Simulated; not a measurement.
# Cs2AgBiBr6, response to strain

Take Cs$_{2}$AgBiBr$_{6}$ (space group Fm-3m, No. 225; a = 11.479 Å) as the base.

Strains are applied to the cell and any free atomic positions relax.

Computed with PBE, without spin-orbit coupling.

```
isotropic strain (%)  pressure (GPa)
--------------------  --------------
0                                0.0
0.75                            -0.4
1.5                                ?
2.25                            -1.1
3                               -1.4
```

Task: Fit P = P₀ − Bδ + Cδ² with δ = (1 + ε)³ − 1 to the rows shown and predict the withheld row.

Result: Least squares on the printed values gives P₀ = 0.0 GPa, B = 18.4 GPa, C = 35.8 GPa (largest residual 0.0 GPa); this predicts -0.8 GPa, and the run gives -0.8 GPa, in agreement.

Stability against distortions was not tested.
